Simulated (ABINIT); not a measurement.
A user runs ABINIT on K (Cmce, 8 atoms in the cell) and asks whether the run is sound. The aim is a self-consistent single point with DFT, PBEsol, plane waves, PAW (JTH v2.0 PBE PAW, files made for PBE).

Cell that was meant: a = 8.7465 Å, b = 8.7465 Å, c = 9.0066 Å, α = 90.00°, β = 90.00°, γ = 62.33°.

Part of the input:

```
        14.1428898407   -3.0968704138   13.9538560950
        14.1428898407    5.4570750448   11.5761605452
        14.1428898407   -5.4570750448    5.4438505483
ecut 21 eV
pawecutdg 1143 eV
pawxcdev 0
ixc -116133
```

Log, with long lists cut:

```
 Symmetries : space group Cm c a (# 64); Bravais oC (1-face-center ortho.)

 -outvars: echo values of preprocessed input variables --------
   [... lines left out ...]

 Coarse grid specifications (used for wave-functions):

 getcut: wavevector=  0.0000  0.0000  0.0000  ngfft=  15  15  15
         ecut(hartree)=      0.772   => boxcut(ratio)=   2.08003

 Fine grid specifications (used for densities):

 getcut: wavevector=  0.0000  0.0000  0.0000  ngfft= 100 100 100
         ecut(hartree)=     42.004   => boxcut(ratio)=   2.01385

   7.36493155E+03                                ecore*ucvol(ha*bohr**3)

_setup2: Arith. and geom. avg. npw (full set) are     133.500     133.445
--- !BeginCycle
solver: {iscf: 17, nstep: 100, nline: 4, wfoptalg: 10, }
tolerances: {tolvrs: 1.00E-10, }
...

     iter   Etot(hartree)      deltaE(h)  residm     nres2
 ETOT  1  -195.54536110128    -1.955E+02 1.529E-01 2.904E+03
 ETOT  2  -172.40715509512     2.314E+01 2.970E-04 7.140E+02
 ETOT  3  -162.96018941798     9.447E+00 5.157E-03 2.877E+01
 ETOT  4  -162.44266354746     5.175E-01 1.723E-04 3.279E+00
 ETOT  5  -162.41920915676     2.345E-02 1.041E-04 6.075E-01
   [... 6 lines left out ...]
 ETOT 12  -162.41349807802     2.131E-08 6.333E-07 3.062E-08
 ETOT 13  -162.41349807705     9.707E-10 9.162E-07 3.441E-09
 ETOT 14  -162.41349807637     6.786E-10 3.669E-07 1.788E-10
 ETOT 15  -162.41349807633     3.990E-11 7.068E-07 2.044E-11
 At SCF step   15       nres2   =  2.04E-11 < tolvrs=  1.00E-10 =>converged.

 Cartesian components of stress tensor (hartree/bohr^3)
  sigma(1 1)=  9.81695720E-03  sigma(3 2)=  0.00000000E+00
  sigma(2 2)=  9.78616278E-03  sigma(3 1)=  0.00000000E+00
  sigma(3 3)=  9.81297738E-03  sigma(2 1)=  0.00000000E+00

 ----iterations are completed or convergence reached----

 reduced coordinates (array xred) for    8 atoms
       0.778659997679      0.778659997679     -0.000000001091
       0.221339997932      0.221339997932     -0.000000001091
       0.721339997932      0.721339997932      0.499999998909
       0.278659997679      0.278659997679      0.499999998909
       0.318979997500      0.681019998110      0.180149999213
   [... lines left out ...]
 Fermi (or HOMO) energy (hartree) =   0.16991   Average Vxc (hartree)=  -0.27536
   [... lines left out ...]
total_energy        : -1.62413481484586E+02
total_energy_eV     : -4.41949558871609E+03
...

-Cartesian components of stress tensor (GPa)         [Pressure= -2.8848E+02 GPa]
- sigma(1 1)=  2.88824804E+02  sigma(3 2)=  0.00000000E+00
- sigma(2 2)=  2.87918801E+02  sigma(3 1)=  0.00000000E+00
- sigma(3 3)=  2.88707714E+02  sigma(2 1)=  0.00000000E+00

 Calculation completed.
```

Task: Is this run sound? If not, what is wrong?

Result: The run is not sound. The fault is an energy in the wrong unit. The 21 in `ecut 21 eV` is the meant cutoff in hartree (1 Ha is 27.2 eV), but it is labelled eV, so the plane-wave cutoff ends up far too low. To fix it, make the number and its unit agree: 21 Ha, or 571 eV. The run converged in 15 iterations without an error; against the sound input the free energy rises by 222 eV/atom, the pressure goes from -0.19 to -288.5 GPa and the largest force goes from 0.034 to 0.317 eV/Å.

An input that runs soundly differs in these lines (not the only fix; some lines may just follow from the change or write a value another way):
```diff
-ecut 21 eV
+ecut 571 eV
```

With that input, the run converged in 20 iterations: free energy E − TS -6197.37 eV; Fermi level (on the code's own zero) 0.98 eV; pressure -0.19 GPa; largest force (vector length) 0.034 eV/Å (DFT, PBEsol, plane waves, PAW (JTH v2.0 PBE PAW, files made for PBE)).

On the sound input: the starting cell comes from a database of computed structures (which also holds hypothetical and non-ambient phases and stackings), without a prior relaxation at this level. Its lattice was rescaled by a random factor within 2.5 % of one. The potentials were made for another functional than the one used. Without a gap this mesh is coarse (it stands for a supercell whose shortest vector is 18 Å).
